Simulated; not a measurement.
Surface energy of the (20-21) surface of MgB2 in its 1x1 cell (cut with top plane B + Mg, bottom plane B + Mg), outermost plane spacing 0.21 Å in the ideal cut, worked from total energies, which count from the potentials' own zero.

Computed with PBE (plane waves to 420 eV, PAW).

Set-up: 27 atoms, B18Mg9, 10.4 Å thick at the start (thin: gaps and levels are the slab's own); mesh 12x5x1; 0.1 eV smearing; dipole correction on; all atoms relaxed; held to the part of the start's symmetry that mesh and held atoms allow; no spin, no spin-orbit, no U.

```csv
quantity,value
"slab, B18Mg9",-20115.9735 eV
"bulk cell, B2Mg, on the slab's in-plane mesh",-2236.0222 eV
area of one face,23.162 Å²
```

Task: What surface energy follows, as the mean over the slab's two faces?

Result: the slab holds N = 9 bulk cells, so E(slab) − N·E(bulk) = 8.226 eV. Divided by 2A = 46.32 Å² this is 177.6 meV/Å², and with 1 eV/Å² = 16.02 J/m², γ = 2.85 J/m².
